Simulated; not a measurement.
Output of an unnamed-code run (abridged):

```
WARN output.stress: scf.convergence.dr2_threshold = 1e-7 eV (the SCF's general default) is looser than the 1e-9 eV advised for a printed stress (1e-10 eV for …
WARN output.stress: scf.exx.energy_threshold = 1e-6 eV is looser than the 1e-7 eV advised for a stress under a hybrid functional (1e-8 eV for each atom of the …
WARN dft: RAYON_NUM_THREADS=1 ignored (pool sized by the plan → 1); use --threads N
Pseudopotentials: kind: paw
Pseudopotential: Ga, paw, valence charge 13
Pseudopotential: O, paw, valence charge 6
davidson cushion auto → on  (no smearing: the cushion is to keep the highest requested band from converging to the state above it …
Crystal: 10 atoms, lattice volume = 96.971 Å³
Basis set: ecut = 420.4159175005146 eV, 1899 PW (Γ), exchange–correlation on 72×72×72 points (8 copies of the dense FFT grid, shifted against one another)
Bands: 54, of which v1, the nominal top of the filled ones, is band 44 counted from 1 (43 counted from 0)
Symmetry: 1 space group operations
Space group: P1 (ITA 1), of the structure as read, at distance tolerance 4.6e-5 Å
k-points: 14 of 27 (time reversal used)
PAW frozen core: Ga, regenerated for the run's functional, and the local potential with it
PAW frozen core: O, regenerated for the run's functional, and the local potential with it
Initial density: superposition of atomic densities (chi_scale 0.1, normalization cell, long waves kept (reshape's long-wave potential 0.01 eV rms))
Initial wavefunctions: pseudopotential atomic-orbital guess
Eigensolver: davidson
Functional: x = pbe(κ = 0.804, μ = 0.2195149727645171), c = pbe(β = 0.06672455060314922), warm-up for x = 0.75 pbe(κ = 0.804, μ = 0.2195149727645171) + 0.25 exact, c = pbe(β = 0.06672455060314922)
   [... inner SCF lines left out ...]
SCF 1 stopped early in 5 iterations: F = -18539.740295 eV  dr2 = 7.78e-4
Functional: x = 0.75 pbe(κ = 0.804, μ = 0.2195149727645171) + 0.25 exact, c = pbe(β = 0.06672455060314922)
Exchange kernel: α = 0.2500, full range, Wigner–Seitz truncation, v(0) = 6581.4044 eV·Å³, q-mesh 3×3×3, nearest image of the exchange supercell L = 14.99 Å, …
SCF 2 stopped early in 7 iterations: F = -18541.801609 eV  dr2 = 1.22e-5
hybrid outer 1: dexx = +6.336e-2 eV, tail = 2.78e-4 eV
Exchange kernel: α = 0.2500, full range, Wigner–Seitz truncation, v(0) = 6581.4044 eV·Å³, q-mesh 3×3×3, nearest image of the exchange supercell L = 14.99 Å, …
SCF 3 converged in 6 iterations: F = -18541.800053 eV  dr2 = 8.35e-10
hybrid outer 2: dexx = +4.964e-6 eV, tail = 1.33e-7 eV, Δε = 3.16e-3 eV (about 8.77e-5 eV left of the loop's levels), ΔF = 3.97e-3 eV/Å (tail 9.43e-4)
Exchange kernel: α = 0.2500, full range, Wigner–Seitz truncation, v(0) = 6581.4044 eV·Å³, q-mesh 3×3×3, nearest image of the exchange supercell L = 14.99 Å, …
SCF 4 converged in 2 iterations: F = -18541.800052 eV  dr2 = 9.17e-10
hybrid outer 3: dexx = +4.868e-9 eV, tail = 2.04e-9 eV, Δε = 1.02e-4 eV (about 1.44e-5 eV left of the loop's levels), ΔF = 5.98e-5 eV/Å (tail 6.45e-5)
hybrid SCF converged: 3 outer / 15 inner (+5 warm-up), last move |dexx| = 4.87e-9 eV, tail = 2.04e-9 eV
Stability not checked (fock_operator)
Free energy (F): -18541.800052 eV
Frozen-core exchange: fock
Harris-Foulkes:  -18541.800052 eV  (|F-HF|=3.64e-11)
Internal energy: -18541.800052 eV  (E = F + TS)
E sigma→0 (E₀):  -18541.800052 eV
Fermi energy:    7.446735 eV
--- Per-component energies (eV) ---
  E_band       = -240.347045
  E_kinetic    = 1469.347246
  E_local      = -6416.547598  (includes V_loc(G=0)·N_el)
  E_nonlocal   = -32.082311
  E_hartree    = 3873.626789
  E_xc         = -522.183500
  E_vxc        = -591.688650  (∫ρ·V_xc dr)
  E_exx        = -348.408846  (= α·E_x^exact, valence–valence)
  E_paw        = -8806.538011  (= ΣΔE_a)
  E_vpaw       = -1719.815275  (= ΣTr[D̂ρ^β])
  E_aug_tail   = 0.003911  (compensation charges beyond the density's cutoff)
  E_ewald      = -7759.111285
  E_core_change = 0.093552  (= ΣΔE_core)
  E_smearing   = -0.000000  (= −TS)
  E_closure    = -0.000000  (closes the sum)
  Σ components = -18541.800052   (vs F -18541.800052, Δ=-3.64e-12)
--- Forces (eV/Å), atoms counted from 1 ---
  atom   1  Ga     0.11523853    -0.29096211    -0.23931891
  atom   2  Ga     0.09009094     0.12464543    -0.13947674
  atom   3  Ga     0.11275223     0.06146513     0.60830247
  atom   4  Ga    -0.03222527    -0.16695721     0.15119526
  atom   5  O      0.35016246    -0.32049241    -0.06986853
  atom   6  O      0.08760008    -0.24413479    -0.32643767
  atom   7  O     -0.11187548     0.16490514    -0.10662372
  atom   8  O      0.05983336     0.01401490    -0.00477480
  atom   9  O     -0.28660975     0.40367328    -0.07868941
  atom  10  O     -0.38496719     0.25384248     0.20569437
  max |Σ_I F_I| component: 2.32e-6 eV/Å
--- Stress (GPa, compression-positive) ---
       -2.163038      -0.066181      -0.092175
       -0.066181      -0.972745       0.400343
       -0.092175       0.400343      -1.523769
  P = ⅓ Tr σ = -1.5532 GPa (-15.532 kbar)
  The stress holds the Pulay correction. Without it, at fixed plane waves, as pw.x and ABINIT print it: P = -1.9680 GPa
--- Band table (eV; the first three rows and the last of 14) ---
  k-point 0: bands = ["-13.0863", "-11.2131", "-11.1583", "-11.0130", "-10.9759", "-10.9525", "-7.1898", "-7.1845", "-7.1095", "-7.1036", "-6.9939", "-6.9460", "-6.9214", "-6.9157", "-6.8941", "-6.8901", "-6.8386", "-6.8327", "-6.7709", "-6.7607", [...]
  k-point 1: bands = ["-12.5932", "-11.5782", "-11.2169", "-11.1207", "-11.0244", "-11.0019", "-7.1293", "-7.1230", "-7.0711", "-7.0591", "-7.0036", "-6.9705", "-6.9422", "-6.9232", "-6.9063", "-6.8879", "-6.8690", "-6.8395", "-6.7984", "-6.7673", [...]
  k-point 2: bands = ["-12.5958", "-11.5840", "-11.2314", "-11.0941", "-11.0378", "-10.9919", "-7.1274", "-7.1173", "-7.0786", "-7.0582", "-7.0032", "-6.9709", "-6.9406", "-6.9254", "-6.9017", "-6.8889", "-6.8639", "-6.8336", "-6.7987", "-6.7713", [...]
  k-point 13: bands = ["-12.0662", "-11.9003", "-11.3618", "-11.2129", "-11.0606", "-11.0070", "-7.1194", "-7.1104", "-7.0651", "-7.0551", "-7.0214", "-6.9955", "-6.9876", "-6.9565", "-6.9332", "-6.8712", "-6.8413", "-6.8149", "-6.8091", "-6.7562", [...]
```

The structure:

```
CELL_PARAMETERS angstrom
      2.49870     1.44263     4.48355
     -2.49870     1.44263     4.48355
      0.00000    -2.88525     4.48355
ATOMIC_POSITIONS crystal
  Ga 0.85643 0.85919 0.85097
  Ga 0.14116 0.14536 0.14669
  Ga 0.64003 0.64157 0.64182
  Ga 0.35870 0.35585 0.35365
  O  0.74977 0.45131 0.04938
  O  0.24988 0.55887 0.94851
  O  0.05524 0.74755 0.45138
  O  0.94728 0.25098 0.55114
  O  0.44594 0.05027 0.75500
  O  0.55558 0.93905 0.25147
```

Task: Reconstruct the input of this run.

Result: Other spellings and defaults could give the same log, and not every line can be read from it. The input that was run (DFT, PBE0, plane waves, PAW files made with PBE):

Unnamed-code input:
```yaml
crystal:
  lattice:
    - [2.49870000, 1.44262500, 4.48355000]
    - [-2.49870000, 1.44262500, 4.48355000]
    - [0.00000000, -2.88525000, 4.48355000]
  atoms:
    - { symbol: Ga, position: [0.85642800, 0.85919300, 0.85097100] }
    - { symbol: Ga, position: [0.14115900, 0.14536300, 0.14669500] }
    - { symbol: Ga, position: [0.64002700, 0.64157400, 0.64182000] }
    - { symbol: Ga, position: [0.35869900, 0.35585400, 0.35365100] }
    - { symbol: O, position: [0.74976900, 0.45130900, 0.04938000] }
    - { symbol: O, position: [0.24987700, 0.55886800, 0.94850500] }
    - { symbol: O, position: [0.05523800, 0.74754500, 0.45137500] }
    - { symbol: O, position: [0.94727800, 0.25097900, 0.55113700] }
    - { symbol: O, position: [0.44594100, 0.05026900, 0.75499900] }
    - { symbol: O, position: [0.55558400, 0.93904800, 0.25146700] }
basis:
  ecutwfc: 30.9 Ry
kpoints:
  mp_grid: { grid: [3, 3, 3] }
hamiltonian:
  xc: pbe0
  pseudopotentials: { paw: { folder: ./paw }, kind: paw }
scf:
  occupations: { method: fixed }
output:
  forces: true
  eigenvalues: true
  stress: true
```

The starting cell comes from a database of computed structures (which also holds hypothetical and non-ambient phases and stackings), without a prior relaxation at this level. Its atoms were displaced at random from the sites of space group no. 167. The unnamed code's pressure includes its estimate of the finite-basis (Pulay) stress.

The unnamed code is an electronic-structure program.
